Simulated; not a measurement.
Run on HgTe in the cinnabar structure, a high-pressure phase (P3_121, 6 atoms in the cell): zone-centre phonon calculation.

Computed with LDA (PW92), default PAW files made with PBE (plane waves).

```
HgTe
1.0
    4.67872     0.00000     0.00000
   -2.33936     4.05189     0.00000
    0.00000     0.00000    10.47531
Hg Te
3 3
Direct
  0.31614   0.31614   0.00000
  0.68386   0.00000   0.33333
  0.00000   0.68386   0.66667
  0.48557   0.48557   0.50000
  0.51443   0.00000   0.83333
  0.00000   0.51443   0.16667
```

Reference input (self-consistent single point, DFT, LDA (PW92), plane waves, default PAW files made with PBE): basis.ecutwfc = 30.9 Ry; kpoints.mp_grid.grid = 6 6 3; hamiltonian.xc = lda; hamiltonian.pseudopotentials = {kind: paw} (the program's default PAW files); scf.occupations.method = fermi_dirac; scf.occupations.width = 0.0015 Ry. This run's input differs from it in these lines:

Input:
```diff
@@ -20,7 +20,7 @@
 scf:
-  occupations: { method: fermi_dirac, width: 0.0015 Ry }
-output:
-  forces: true
-  eigenvalues: true
-  stress: true
+  occupations: { method: fixed }
+phonons:
+  method: dfpt
+  dielectric: true
+  rigid_motions: translations
```

Output (repeated stretches shortened):

```
SCF iter   1: F=—  HF=-61049.134739 eV  |F-HF|=—  |Δ(HF+E_count)|=         —  Δρ=4.10e-3  dr2=1.62e-2  ethr=1.77e-3  ⟨swp⟩=5.0  Hψ=11814  notcnv=0  defer=476
all-band conjugate gradients solve this SCF's bands
preconditioner: auto → Resta (q_TF=auto, 2.465 Å⁻¹)
SCF iter   2: F=—  HF=-61049.130135 eV  |F-HF|=—  |Δ(HF+E_count)|=   4.60e-3  Δρ=2.03e-3  dr2=3.56e-3  ethr=1.50e-5  ⟨swp⟩=3.4  Hψ=7866  notcnv=0  defer=502
   [... lines left out ...]
SCF iter   6: F=—  HF=-61049.129742 eV  |F-HF|=—  |Δ(HF+E_count)|=   1.88e-4  Δρ=7.29e-6  dr2=1.55e-7  ethr=2.30e-9  ⟨swp⟩=2.1  Hψ=5015  notcnv=0  defer=333
SCF iter   7: F=—  HF=-61049.129742 eV  |F-HF|=—  |Δ(HF+E_count)|=   3.46e-8  Δρ=1.89e-6  dr2=1.08e-8  ethr=1.43e-10  ⟨swp⟩=3.0  Hψ=6334  notcnv=0  defer=333
SCF iter   8: F=—  HF=-61049.129742 eV  |F-HF|=—  |Δ(HF+E_count)|=   2.15e-9  Δρ=4.86e-7  dr2=5.54e-10  ethr=9.96e-12  ⟨swp⟩=2.0  Hψ=4647  notcnv=0  defer=333
SCF iter   9: F=-61049.129742 eV  HF=-61049.129742 eV  |F-HF|=3.64e-11  |Δ(HF+E_count)|=  8.00e-11  Δρ=1.41e-7  dr2=3.90e-11  ethr=1.00e-12  ⟨swp⟩=15.6  Hψ=24203  notcnv=0
SCF 1 converged in 9 iterations: F = -61049.129742 eV  dr2 = 3.90e-11
DFPT response loops at Γ: preconditioner auto → Resta (q_TF=auto, 2.465 Å⁻¹)  ε∞=10.2 (no band partly filled) …
── the response to a field inside a basis, on 12×12×6 k-points: an SCF that follows is theirs, and a resumed run solves both again ──
Crystal: 6 atoms, lattice volume = 198.587 Å³
Bands: 55, of which v1, the nominal top of the filled ones, is band 54 counted from 1 (53 counted from 0)
k-points: 234 of 864 (irreducible under 2 space group operations, time reversal used)
Initial density: handed on by an earlier stage of this run
   [... lines left out ...]
Crystal: 6 atoms, lattice volume = 198.587 Å³
Crystal: 6 atoms, lattice volume = 198.587 Å³
WARN: field response: inside a basis, on 6×6×4 points, memory doesn't hold the 12×12×6 that were asked …
WARN: field response: ε∞ stands inside a basis, on 6×6×4 points …
Free energy (F): -61049.129742 eV
Fermi energy:    8.492126 eV
   [... lines left out ...]
         11.69      1             0.8314
         26.74      1             0.0000
         29.14      1             0.0467
   [... 12 lines left out ...]
  optical modes at Γ + LO–TO along q̂ = [0.0000, 0.0000, 1.0000]:
      ω (cm⁻¹)  modes    IR ((D/Å)²/amu)
         19.10      1             0.1946
         26.74      1             0.0000
         29.14      2             0.0934
   [... 7 lines left out ...]
```

The ground state converged in 9 iterations; the run's four SCF solves took 24 in all.

Summary of the result:
```
Quantity                                                                                                                                                      Value
----------------------------------------------------------------------------------------  -------------------------------------------------------------------------
Free energy E − TS (on the zero of these files)                                                                                                      -61049.1297 eV
Top of the valence band (on the code's own zero)                                                                                                            8.49 eV
Gap on the k-point mesh                                                                                                                                     0.57 eV
Zone-centre frequencies (cm⁻¹; negative means imaginary)                                  0, 0, 0, 12, 27, 29, 29, 43, 43, 46, 54, 54, 101, 108, 108, 155, 155, 160
ε∞ on 6×6×4 mesh points, which may be far from converged in small-gap cells (xx, yy, zz)                                                           13.7, 13.7, 19.5
Born charges at that mesh (mean of the diagonal, e)                                                         Hg 2.28, Hg 2.28, Hg 2.28, Te -2.28, Te -2.28, Te -2.28
```

The starting cell comes from a database of computed structures (which also holds hypothetical and non-ambient phases and stackings), without a prior relaxation at this level. Forces of up to 0.21 eV/Å remain on the atoms, so the frequencies, the softest above all, are not those of the relaxed crystal. Its lattice was rescaled by up to half a per cent. At this level the cell is stretched (the reference single point gives a pressure of -3.7 GPa), so the gap and frequencies are not those of the phase under compression, where it is stable. Spin-orbit coupling is off. The frequencies listed for the zone centre hold no LO-TO term.

Cost on one core of a shared machine: roughly 30 min.
